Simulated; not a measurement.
Start of a relaxation of (SiC)5/(GaN)3 wurtzite (11-20) superlattice on AlN (SiC held in this type, which need not be the stable form):

```xyz
32
Lattice="5.4218 0.0000 0.0000 0.0000 5.0182 0.0000 0.0000 0.0000 12.6658" Properties=species:S:1:pos:R:3 pbc="T T T"
Si     0.0000     0.0000     0.0000
C      0.0000     1.8868     0.0000
Si     3.6145     2.5091     0.0000
C      3.6145     4.3959     0.0000
Si     2.7109     0.0000     1.5434
C      2.7109     1.8868     1.5434
Si     0.9036     2.5091     1.5434
C      0.9036     4.3959     1.5434
Si     0.0000     0.0000     3.0869
C      0.0000     1.8868     3.0869
Si     3.6145     2.5091     3.0869
C      3.6145     4.3959     3.0869
Si     2.7109     0.0000     4.6303
C      2.7109     1.8868     4.6303
Si     0.9036     2.5091     4.6303
C      0.9036     4.3959     4.6303
Si     0.0000     0.0000     6.1738
C      0.0000     1.8868     6.1738
Si     3.6145     2.5091     6.1738
C      3.6145     4.3959     6.1738
Ga     2.7109     0.0000     7.7703
N      2.7109     1.8868     7.7703
Ga     0.9036     2.5091     7.7703
N      0.9036     4.3959     7.7703
Ga     0.0000     0.0000     9.4198
N      0.0000     1.8868     9.4198
Ga     3.6145     2.5091     9.4198
N      3.6145     4.3959     9.4198
Ga     2.7109     0.0000    11.0693
N      2.7109     1.8868    11.0693
Ga     0.9036     2.5091    11.0693
N      0.9036     4.3959    11.0693
```

These are PBE (plane waves to 420 eV, PAW) values and carry that method's errors. No spin–orbit coupling. Its k-point mesh 5×5×2, Fermi–Dirac width 0.01 eV.

Held fixed: cell quantities a, b, angles; free forces relaxed under 0.02 eV/Å.

### Question
What does it relax into, and how much energy is released?

### Answer
The energy falls by 1.068 eV, and the end has space group Pmc2_1, which the start had and the run cannot lower.

```xyz
32
Lattice="5.4218 0.0000 0.0000 0.0000 5.0182 0.0000 0.0000 0.0000 12.6107" Properties=species:S:1:pos:R:3 pbc="T T T"
Si    -0.0093    -0.0225    -0.0024
C     -0.0529     1.8331     0.0363
Si     3.6238     2.4866    -0.0024
C      3.6674     4.3421     0.0363
Si     2.7271    -0.0495     1.5334
C      2.6845     1.8445     1.5149
Si     0.8874     2.4596     1.5334
C      0.9300     4.3536     1.5149
Si     0.0093    -0.0462     3.0735
C     -0.0156     1.8491     3.0735
Si     3.6052     2.4628     3.0735
C      3.6301     4.3582     3.0735
Si     2.7271    -0.0495     4.6135
C      2.6845     1.8445     4.6320
Si     0.8874     2.4596     4.6135
C      0.9300     4.3536     4.6320
Si    -0.0093    -0.0225     6.1493
C     -0.0529     1.8331     6.1106
Si     3.6238     2.4866     6.1493
C      3.6674     4.3421     6.1106
Ga     2.7216     0.0219     7.6977
N      2.7971     1.9926     7.6867
Ga     0.8929     2.5310     7.6977
N      0.8174     4.5016     7.6867
Ga    -0.0282     0.0590     9.3788
N      0.0809     1.9928     9.3788
Ga     3.6427     2.5680     9.3788
N      3.5336     4.5019     9.3788
Ga     2.7216     0.0219    11.0599
N      2.7971     1.9926    11.0709
Ga     0.8929     2.5310    11.0599
N      0.8174     4.5016    11.0709
```
